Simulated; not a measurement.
## Zr: response to strain

The reference is Zr in the hcp (Mg type) structure (space group P6_3/mmc, No. 194; relaxed with 0.1 eV smearing).

```
Zr
1.0
    3.24432     0.00000     0.00000
   -1.62216     2.80966     0.00000
    0.00000     0.00000     5.15800
Zr
2
Direct
  0.66667   0.33333   0.75000
  0.33333   0.66667   0.25000
```

Cartesian axes are those of the cell as printed.

Strains are applied to the cell and any free atomic positions relax.

Calculations: Kohn–Sham DFT with the r2SCAN functional, run with PAW and 500 eV plane waves, without spin-orbit coupling.

Candidates:
(a) uniaxial strain ε_xx = +3.00 %
(b) uniaxial strain ε_xx = +1.00 %
(c) uniaxial strain ε_xx = +0.50 %
(d) uniaxial strain ε_xx = +2.50 %
(e) uniaxial strain ε_xx = +2.00 %

Notes on the quantities. energy relative to the base: free energy F.

Q: Roughly how far does each strain raise the energy above the base, in meV/atom? List them lowest first.

A: (c) uniaxial strain ε_xx = +0.50 % (+0.3 meV/atom), (b) uniaxial strain ε_xx = +1.00 % (+1.0 meV/atom), (e) uniaxial strain ε_xx = +2.00 % (+4.1 meV/atom), (d) uniaxial strain ε_xx = +2.50 % (+6.4 meV/atom), (a) uniaxial strain ε_xx = +3.00 % (+9.1 meV/atom)

Whether these cells are dynamically stable was not tested. All final runs are without spin polarisation.
